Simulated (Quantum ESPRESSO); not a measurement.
Input and output of a self-consistent single point for PbSe (Fm-3m, 2 atoms in the cell) (Quantum ESPRESSO).

Method: PBE, PSlibrary ultrasoft (PBE) pseudopotentials (plane waves; Quantum ESPRESSO 7.5).

The change in words: lattice scaled by 1.03; ecutwfc: 55 Ry → 33 Ry; ecutrho: 330 Ry → 198 Ry. Reference geometry:
```
PbSe
1.0
    0.00000     3.06270     3.06270
    3.06270     0.00000     3.06270
    3.06270     3.06270     0.00000
Pb Se
1 1
Cartesian
  0.00000   0.00000   0.00000
  3.06270   3.06270   3.06270
```

Reference input (self-consistent single point, DFT, PBE, plane waves, PSlibrary ultrasoft (PBE) pseudopotentials): ecutwfc = 55 Ry; ecutrho = 330 Ry; occupations = smearing; smearing = gauss; degauss = 0.000734986 Ry; potentials = {Pb: Pb.pbe-dn-rrkjus_psl.1.0.0.UPF, Se: Se.pbe-n-rrkjus_psl.1.0.0.UPF}; K_POINTS = automatic 6 6 6 0 0 0; conv_thr = 1e-09 Ry; mixing_beta = 0.7. This run's input differs from it in these lines:

```diff
@@ -12,4 +12,4 @@
  ntyp = 2
- ecutwfc = 55
- ecutrho = 330
+ ecutwfc = 33
+ ecutrho = 198
  occupations = 'smearing'
@@ -31,5 +31,5 @@
 CELL_PARAMETERS bohr
-   0.000000000     5.787660422     5.787660422
-   5.787660422     0.000000000     5.787660422
-   5.787660422     5.787660422     0.000000000
+   0.000000000     5.961290349     5.961290349
+   5.961290349     0.000000000     5.961290349
+   5.961290349     5.961290349     0.000000000
```

Output (repeated stretches shortened):

```
     Self-consistent Calculation

     iteration #  1     ecut=    33.00 Ry     beta= 0.70

     Threshold (ethr) on eigenvalues was too large:
     Diagonalizing with lowered threshold

     total energy              =    -156.09473477 Ry
     estimated scf accuracy    <       0.10147234 Ry

     iteration #  2     ecut=    33.00 Ry     beta= 0.70

     total energy              =    -156.11908908 Ry
     estimated scf accuracy    <       0.08571789 Ry

     iteration #  3     ecut=    33.00 Ry     beta= 0.70

     total energy              =    -156.13762847 Ry
     estimated scf accuracy    <       0.00071897 Ry

   [... 4 blocks of this kind left out ...]

     iteration #  8     ecut=    33.00 Ry     beta= 0.70

     total energy              =    -156.13778858 Ry
     estimated scf accuracy    <          1.1E-09 Ry

     iteration #  9     ecut=    33.00 Ry     beta= 0.70
     End of self-consistent calculation

     the Fermi energy is     7.0778 ev

!    total energy              =    -156.13778858 Ry
     estimated scf accuracy    <          7.1E-11 Ry
     smearing contrib. (-TS)   =      -0.00000000 Ry
     internal energy E=F+TS    =    -156.13778858 Ry

     convergence has been achieved in   9 iterations

     Forces acting on atoms (cartesian axes, Ry/au):

     atom    1 type  1   force =     0.00000000    0.00000000    0.00000000
     atom    2 type  2   force =     0.00000000    0.00000000    0.00000000

     Total force =     0.000000     Total SCF correction =     0.000000

          total   stress  (Ry/bohr**3)                   (kbar)     P=     -506.36
  -0.00344214  -0.00000000   0.00000000         -506.36       -0.00        0.00
   0.00000000  -0.00344214   0.00000000            0.00     -506.36        0.00
   0.00000000   0.00000000  -0.00344214            0.00        0.00     -506.36

   JOB DONE.
```

The run converged in 9 iterations. Against the reference run the free energy rises by 1.33 eV/atom, the pressure goes from 1.68 to -50.64 GPa and the gap on the mesh goes from 0.298 to 0.552 eV. Most of the rise in energy and of the negative pressure is an artefact of the cutoff, which is too low at 33 Ry (incomplete basis and Pulay stress); stretching the lattice by 3 % accounts for only a small part. The two changes were made together, so the shift of the gap can't be put down to the stretch alone.

The starting cell comes from a database of computed structures (which also holds hypothetical and non-ambient phases and stackings), without a prior relaxation at this level. Its lattice was rescaled by a random factor within 2.5 % of one. For this run, on top of that: lattice scaled by 1.03. Spin-orbit coupling is off.
